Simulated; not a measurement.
AlN, pressure series

Consider AlN in the zinc blende structure (space group F-43m, No. 216; a = 4.403 Å).

Cell and atoms are relaxed at each pressure.

Level of theory: Kohn–Sham DFT with the PBE functional, run with PAW and 420 eV plane waves, without spin-orbit coupling.

```json
[
 {"case": "base", "shortest interatomic distance": "190.7 pm", "band gap": "3.31 eV"},
 {"case": "pressure −2 GPa", "shortest interatomic distance": "191.3 pm", "band gap": "3.31 eV"},
 {"case": "pressure −1 GPa", "shortest interatomic distance": "?", "band gap": "3.31 eV"},
 {"case": "pressure 0.3 GPa", "shortest interatomic distance": "190.6 pm", "band gap": "3.31 eV"},
 {"case": "pressure 0.7 GPa", "shortest interatomic distance": "190.4 pm", "band gap": "3.31 eV"},
 {"case": "pressure 1.5 GPa", "shortest interatomic distance": "190.2 pm", "band gap": "3.32 eV"},
 {"case": "pressure 3 GPa", "shortest interatomic distance": "189.7 pm", "band gap": "3.32 eV"},
 {"case": "pressure 5 GPa", "shortest interatomic distance": "189.1 pm", "band gap": "3.33 eV"},
 {"case": "pressure 7.5 GPa", "shortest interatomic distance": "188.4 pm", "band gap": "3.33 eV"},
 {"case": "pressure 10 GPa", "shortest interatomic distance": "187.7 pm", "band gap": "3.34 eV"}
]
```

Q: Complete the table.

A: 
- pressure −1 GPa, shortest interatomic distance: 191.0 pm

Load acts through the strain it causes; cell and atoms are relaxed under it. No phonon test of stability was made. Tetrahedral semiconductors of this kind turn to denser phases somewhere between about 1 and 50 GPa; those were not computed, so compressed cells here can lie past the real transition. This is not the structure that AlN has at room temperature and ambient pressure.
